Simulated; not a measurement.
Related cells compared by their Bader charge of W.

Cell A: a supercell of 80 sites of Al2O3 (corundum, R-3c) with W on an Al site (6 O at 2.05–2.10 Å); an odd number of electrons; spin state with PBE: net moment 3.0 μB a cell, k-point mesh 3×3×3.
```yaml
crystal:
  lattice:
    - [10.36226, -0.00087, -0.00059]
    - [5.89985, 8.51870, -0.00059]
    - [5.89985, 3.09025, 7.93843]
  atoms:
    - { symbol: Al, position: [0.07439, 0.07439, 0.07439] }
    - { symbol: W, position: [0.42600, 0.42600, 0.42600] }
    - { symbol: Al, position: [0.17620, 0.17620, 0.17620] }
    - { symbol: Al, position: [0.32238, 0.32238, 0.32238] }
    - { symbol: O, position: [0.47246, 0.27729, 0.12555] }
    - { symbol: O, position: [0.02869, 0.22243, 0.37497] }
    - { symbol: O, position: [0.12555, 0.47246, 0.27729] }
    - { symbol: O, position: [0.37497, 0.02869, 0.22243] }
    - { symbol: O, position: [0.27729, 0.12555, 0.47246] }
    - { symbol: O, position: [0.22243, 0.37497, 0.02869] }
    - { symbol: Al, position: [0.07307, 0.07556, 0.57461] }
    - { symbol: Al, position: [0.42760, 0.42579, 0.92618] }
    - { symbol: Al, position: [0.17417, 0.17410, 0.67914] }
    - { symbol: Al, position: [0.32191, 0.32427, 0.82898] }
    - { symbol: O, position: [0.47535, 0.26273, 0.64428] }
    - { symbol: O, position: [0.02769, 0.22206, 0.87623] }
    - { symbol: O, position: [0.12510, 0.47264, 0.77795] }
    - { symbol: O, position: [0.37478, 0.02846, 0.72234] }
    - { symbol: O, position: [0.27815, 0.12429, 0.97430] }
    - { symbol: O, position: [0.20811, 0.37658, 0.53278] }
    - { symbol: Al, position: [0.07556, 0.57461, 0.07307] }
    - { symbol: Al, position: [0.42579, 0.92618, 0.42760] }
    - { symbol: Al, position: [0.17410, 0.67914, 0.17417] }
    - { symbol: Al, position: [0.32427, 0.82898, 0.32191] }
    - { symbol: O, position: [0.47264, 0.77795, 0.12510] }
    - { symbol: O, position: [0.02846, 0.72234, 0.37478] }
    - { symbol: O, position: [0.12429, 0.97430, 0.27815] }
    - { symbol: O, position: [0.37658, 0.53278, 0.20811] }
    - { symbol: O, position: [0.26273, 0.64428, 0.47535] }
    - { symbol: O, position: [0.22206, 0.87623, 0.02769] }
    - { symbol: Al, position: [0.06793, 0.57841, 0.57704] }
    - { symbol: Al, position: [0.42586, 0.92668, 0.92710] }
    - { symbol: Al, position: [0.17506, 0.67997, 0.67611] }
    - { symbol: Al, position: [0.32477, 0.82410, 0.82387] }
    - { symbol: O, position: [0.47223, 0.77810, 0.62505] }
    - { symbol: O, position: [0.02840, 0.72304, 0.87512] }
    - { symbol: O, position: [0.12492, 0.97260, 0.77922] }
    - { symbol: O, position: [0.37489, 0.52789, 0.72200] }
    - { symbol: O, position: [0.27767, 0.62608, 0.96987] }
    - { symbol: O, position: [0.22145, 0.87869, 0.52954] }
    - { symbol: Al, position: [0.57461, 0.07307, 0.07556] }
    - { symbol: Al, position: [0.92618, 0.42760, 0.42579] }
    - { symbol: Al, position: [0.67914, 0.17417, 0.17410] }
    - { symbol: Al, position: [0.82898, 0.32191, 0.32427] }
    - { symbol: O, position: [0.97430, 0.27815, 0.12429] }
    - { symbol: O, position: [0.53278, 0.20811, 0.37658] }
    - { symbol: O, position: [0.64428, 0.47535, 0.26273] }
    - { symbol: O, position: [0.87623, 0.02769, 0.22206] }
    - { symbol: O, position: [0.77795, 0.12510, 0.47264] }
    - { symbol: O, position: [0.72234, 0.37478, 0.02846] }
    - { symbol: Al, position: [0.57704, 0.06793, 0.57841] }
    - { symbol: Al, position: [0.92710, 0.42586, 0.92668] }
    - { symbol: Al, position: [0.67611, 0.17506, 0.67997] }
    - { symbol: Al, position: [0.82387, 0.32477, 0.82410] }
    - { symbol: O, position: [0.96987, 0.27767, 0.62608] }
    - { symbol: O, position: [0.52954, 0.22145, 0.87869] }
    - { symbol: O, position: [0.62505, 0.47223, 0.77810] }
    - { symbol: O, position: [0.87512, 0.02840, 0.72304] }
    - { symbol: O, position: [0.77922, 0.12492, 0.97260] }
    - { symbol: O, position: [0.72200, 0.37489, 0.52789] }
    - { symbol: Al, position: [0.57841, 0.57704, 0.06793] }
    - { symbol: Al, position: [0.92668, 0.92710, 0.42586] }
    - { symbol: Al, position: [0.67997, 0.67611, 0.17506] }
    - { symbol: Al, position: [0.82410, 0.82387, 0.32477] }
    - { symbol: O, position: [0.97260, 0.77922, 0.12492] }
    - { symbol: O, position: [0.52789, 0.72200, 0.37489] }
    - { symbol: O, position: [0.62608, 0.96987, 0.27767] }
    - { symbol: O, position: [0.87869, 0.52954, 0.22145] }
    - { symbol: O, position: [0.77810, 0.62505, 0.47223] }
    - { symbol: O, position: [0.72304, 0.87512, 0.02840] }
    - { symbol: Al, position: [0.57348, 0.57348, 0.57348] }
    - { symbol: Al, position: [0.92637, 0.92637, 0.92637] }
    - { symbol: Al, position: [0.67568, 0.67568, 0.67568] }
    - { symbol: Al, position: [0.82424, 0.82424, 0.82424] }
    - { symbol: O, position: [0.96734, 0.78119, 0.62678] }
    - { symbol: O, position: [0.52838, 0.72337, 0.87306] }
    - { symbol: O, position: [0.62678, 0.96734, 0.78119] }
    - { symbol: O, position: [0.87306, 0.52838, 0.72337] }
    - { symbol: O, position: [0.78119, 0.62678, 0.96734] }
    - { symbol: O, position: [0.72337, 0.87306, 0.52838] }
```

Cell B: a supercell of 80 sites of Al2O3 (corundum, R-3c) with W off the lattice sites (6 O at 2.21 Å and 2 Al at 2.27 Å); spin state with PBE: no moments, k-point mesh 3×3×3.
```
CELL_PARAMETERS angstrom
     10.36226    -0.00087    -0.00059
      5.89985     8.51870    -0.00059
      5.89985     3.09025     7.93843
ATOMIC_POSITIONS crystal
  Al 0.08698 0.08608 0.08639
  Al 0.42645 0.42573 0.42565
  Al 0.18223 0.18155 0.18134
  Al 0.32486 0.32394 0.32387
  O  0.46555 0.28150 0.12705
  O  0.02782 0.22239 0.37556
  O  0.12803 0.46462 0.28146
  O  0.37646 0.02716 0.22221
  O  0.28226 0.12725 0.46459
  O  0.22301 0.37579 0.02702
  Al 0.07739 0.07568 0.57049
  Al 0.42789 0.42618 0.92527
  Al 0.18261 0.17571 0.67048
  Al 0.32491 0.32587 0.82211
  O  0.47183 0.27856 0.62484
  O  0.03008 0.24635 0.85190
  O  0.12569 0.47352 0.77692
  O  0.37800 0.02776 0.72215
  O  0.28379 0.12405 0.97280
  O  0.22385 0.37622 0.52531
  Al 0.07629 0.57082 0.07659
  Al 0.42688 0.92540 0.42709
  Al 0.17638 0.67047 0.18203
  Al 0.32656 0.82218 0.32419
  O  0.47427 0.77697 0.12497
  O  0.02849 0.72210 0.37742
  O  0.12471 0.97282 0.28319
  O  0.37699 0.52534 0.22304
  O  0.27929 0.62490 0.47110
  O  0.24678 0.85214 0.02989
  Al 0.07490 0.57233 0.57341
  Al 0.42952 0.92287 0.92396
  Al 0.17805 0.67538 0.67366
  Al 0.32938 0.81780 0.82396
  O  0.47475 0.77656 0.62331
  O  0.02741 0.71649 0.87548
  O  0.14792 0.97018 0.75316
  O  0.37533 0.52845 0.72091
  O  0.27815 0.62219 0.97173
  O  0.22331 0.87458 0.52592
  Al 0.57144 0.07674 0.07544
  Al 0.92606 0.42729 0.42600
  Al 0.67158 0.18182 0.17545
  Al 0.82291 0.32424 0.32575
  O  0.97354 0.28313 0.12392
  O  0.52620 0.22305 0.37609
  O  0.62563 0.47116 0.27850
  O  0.85303 0.02943 0.24625
  O  0.77764 0.12503 0.47348
  O  0.72281 0.37742 0.02767
  Al 0.57408 0.07421 0.57231
  Al 0.92466 0.42880 0.92282
  Al 0.67439 0.17743 0.67521
  Al 0.82458 0.32914 0.81738
  O  0.97247 0.27751 0.62199
  O  0.52669 0.22264 0.87443
  O  0.62397 0.47427 0.77636
  O  0.87624 0.02679 0.71621
  O  0.75417 0.14747 0.96951
  O  0.72167 0.37471 0.52830
  Al 0.57307 0.57343 0.07414
  Al 0.92357 0.92393 0.42892
  Al 0.67605 0.67375 0.17729
  Al 0.81835 0.82390 0.32892
  O  0.97088 0.75326 0.14750
  O  0.52913 0.72105 0.37456
  O  0.62296 0.97185 0.27726
  O  0.87527 0.52610 0.22249
  O  0.77711 0.62339 0.47409
  O  0.71717 0.87557 0.02660
  Al 0.57451 0.57388 0.57376
  Al 0.91398 0.91355 0.91300
  Al 0.67609 0.67567 0.67554
  Al 0.81873 0.81807 0.81806
  O  0.97314 0.77722 0.62385
  O  0.53541 0.71811 0.87235
  O  0.62450 0.97245 0.77719
  O  0.87293 0.53499 0.71794
  O  0.77794 0.62382 0.97238
  O  0.71869 0.87236 0.53482
  W  0.00048 0.99980 0.99970
```

Plane-wave PAW calculations with the program, its default PAW set, cutoff 420 eV. The structures are at rest with PBE, within the held lattices. Neutral cells; Fermi-Dirac smearing of at most 0.05 eV in the solids, energies taken to zero width. Larger cells are relaxed from a start prepared with the learned potential CHGNet, on a coarser mesh till forces fall under 0.03 eV/Å, which some starts already meet. Cells are local rest points, mostly with their start's symmetry. Spin-orbit coupling is left out. No Hubbard U is applied. Spin states are those reached from the starting moments, not proven ground states. No correction for cell size. A dispersion term ran beside these levels; it doesn't touch the electrons. Electrons of density maxima off the nuclei are shared among the atoms. Mean over the atoms, with the range where they differ; positive means electrons lost.

Q: What does PBE give for the Bader charge of W of each cell (e)?

A: 
| cell | PBE |
|---|---|
| A | 1.87 |
| B | -0.06 |

With PBE the value of A exceeds that of B by 1.93 e.
